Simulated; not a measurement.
Consider a (001) superlattice of 6 layers of CdS and 6 of KF (both in the rock salt type), in-plane lattice that of KF; the cell holds Cd6S6K6F6 (CdS held in this type, which need not be the stable form). Offsets are the edge of KF less that of CdS.

Values marked by level come from PBE (plane waves to 420 eV, PAW); HSE06 (plane waves to 420 eV, PAW); HSE06 with spin-orbit coupling (plane waves to 420 eV, PAW). Geometries and values that name no level are of the first. Values not marked SOC have no spin–orbit coupling; PBE gaps are too small against experiment. Its k-point mesh 8×8×1, Fermi–Dirac width 0.01 eV. HSE06 ran on meshes of its own (5×5×1, 5×5×4); its edges and gaps are taken over the mesh and over extra points off it, mostly where PBE has its edges.

**Question.** Predict its period, gap and band alignment.

**Answer.** 
- period: 33.49 Å
- in-plane lattice vector: 3.833 Å
- strain of bulk CdS held on this lattice, in plane and along the normal: -1.37 %, then +1.18 %
- PBE gap of the superlattice over the mesh and listed points off it: 0.28 eV
- HSE06 gap of the superlattice over the mesh and listed points off it: 1.20 eV
- HSE06+SOC gap of the superlattice over the mesh and listed points off it: 1.20 eV
- valence offset, KF less CdS (PBE): -2.57 eV
- valence offset, KF less CdS (HSE06 edges on the PBE line-up): -3.54 eV
